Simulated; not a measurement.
## Defect calculation: B on the Ga site (B_Ga) in zinc-blende GaAs

The numbers are results of PBE, PAW (plane waves to 420 eV), not measurements. Details: 64-site cell; 2×2×2 shifted k-points; start: the Ga site; PBE strongly underestimates the host's gap; energies good to tenths of an eV.

Neighbours after relaxation, in Å: of the B atom: As 2.19, As 2.19, As 2.19, As 2.19.

Formation energies E_f are those of the neutral cell. Chemical conditions: As-rich (Δμ(Ga) = -0.70 eV, Δμ(B) = -0.20 eV, bounded by B12As2 (R-3m); only phases computed here count, gases as isolated molecules at 0 K); Ga-rich (Δμ(Ga) = 0.00 eV, Δμ(B) = -0.086 eV, bounded by B12As2 (R-3m); only phases computed here count, gases as isolated molecules at 0 K). Reference phases: B: alpha boron, Ga: alpha gallium.

```tsv
charge	moment (μB)	largest move off a lattice site (Å)	E_f, As-rich (eV)	E_f, Ga-rich (eV)
0	not spin-polarised	0.30	1.15	1.74
```
